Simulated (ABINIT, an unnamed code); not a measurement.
An unnamed-code input for a self-consistent single point of LiMnN₂ (I-42d, 8 atoms in the cell) (DFT, PBEsol, plane waves, PAW files made with PBE):

Unnamed-code input:
```yaml
crystal:
  lattice:
    - [-2.280690, 2.280690, 4.196060]
    - [2.280690, -2.280690, 4.196060]
    - [2.280690, 2.280690, -4.196060]
  atoms:
    - { symbol: Li, position: [0.250000, 0.750000, 0.500000] }
    - { symbol: Li, position: [0.500000, 0.500000, 0.000000] }
    - { symbol: Mn, position: [0.750000, 0.250000, 0.500000], spin: 4.0 }
    - { symbol: Mn, position: [0.000000, 0.000000, 0.000000], spin: 4.0 }
    - { symbol: N, position: [0.375000, 0.943480, 0.068480] }
    - { symbol: N, position: [0.056520, 0.125000, 0.431520] }
    - { symbol: N, position: [0.875000, 0.306520, 0.931520] }
    - { symbol: N, position: [0.693480, 0.625000, 0.568480] }
kpoints:
  mp_grid: { grid: [5, 5, 5] }
hamiltonian:
  xc: pbesol
  pseudopotentials: { paw: { folder: ./paw }, kind: paw }
magnetization:
  spin_polarized: true
scf:
  occupations: { method: gaussian, width: 0.2 }
output:
  forces: true
  eigenvalues: true
  stress: true
```

Problem. Write the same calculation as an input for ABINIT.

Solution. One input that does it (others would too):

```
# LiMnN2, PseudoDojo nc-sr-04 PBEsol standard
pp_dirpath "./"
pseudos "Li.upf, Mn.upf, N.upf"
acell 3*1.0
rprim
        -4.3098794752    4.3098794752    7.9294042025
         4.3098794752   -4.3098794752    7.9294042025
         4.3098794752    4.3098794752   -7.9294042025
natom 8
ntypat 3
znucl 3 25 7
typat 1 1 2 2 3 3 3 3
xred
         0.2500000000    0.7500000000    0.5000000000
         0.5000000000    0.5000000000    0.0000000000
         0.7500000000    0.2500000000    0.5000000000
         0.0000000000    0.0000000000    0.0000000000
         0.3750000000    0.9434800000    0.0684800000
         0.0565200000    0.1250000000    0.4315200000
         0.8750000000    0.3065200000    0.9315200000
         0.6934800000    0.6250000000    0.5684800000
ecut 48 Ha
nsppol 2
spinat
      0 0 0
      0 0 0
      0 0 4
      0 0 4
      0 0 0
      0 0 0
      0 0 0
      0 0 0
occopt 7
tsmear 0.2 eV
nband 41
kptopt 1
ngkpt 5 5 5
nshiftk 1
shiftk 0 0 0
nstep 60
toldfe 1.0e-09
prtwf 0
prtden 0
prtvol 1
enunit 1
```

Basis, cutoffs, solver keys and any potentials are the target program's own. This input uses DFT, PBEsol, plane waves, norm-conserving pseudopotentials (PseudoDojo nc-sr-04 PBEsol standard).

The starting cell comes from a database of computed structures (which also holds hypothetical and non-ambient phases and stackings), without a prior relaxation at this level.
